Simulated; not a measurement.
Coverage and cell size: H on the (001) (indexed on the two-atom tetragonal cell) surface of TiAl (cut with top plane Al), one adsorbate a cell, 1x1 (8 Å²) or 2x2 (32 Å²), kept on its site by symmetry. Heights are over the mean of the top host atoms, so they aren't bond lengths where the surface buckles (on top Al at 32 Å², the Al–H distance is 1.62 Å). Energies against ½ H2(g), without zero-point or thermal terms.

Level of theory: PBE (plane waves to 420 eV, PAW).

```
site, area an adsorbate           atoms  E_ads (eV)  height (Å)  Δ work function (eV)                       rough cost
--------------------------------  -----  ----------  ----------  --------------------  -------------------------------
bridge Al-Al (span 2.8 Å), 8 Å²       6       -0.05        1.15                  0.45   around 60 core-seconds (rough)
bridge Al-Al (span 2.8 Å), 32 Å²     21  (withheld)        1.30            (withheld)  around 2.1 core-minutes (rough)
top Al, 8 Å²                          6  (withheld)        1.59                  2.24          roughly 40 core-seconds
top Al, 32 Å²                        21       -0.26        1.77            (withheld)    very roughly 2.4 core-minutes
```

Question: Complete the blanks.

Answer: 
- bridge Al-Al (span 2.8 Å), 32 Å², E_ads (eV): -0.17
- bridge Al-Al (span 2.8 Å), 32 Å², Δ work function (eV): -0.06
- top Al, 8 Å², E_ads (eV): -0.07
- top Al, 32 Å², Δ work function (eV): 0.36
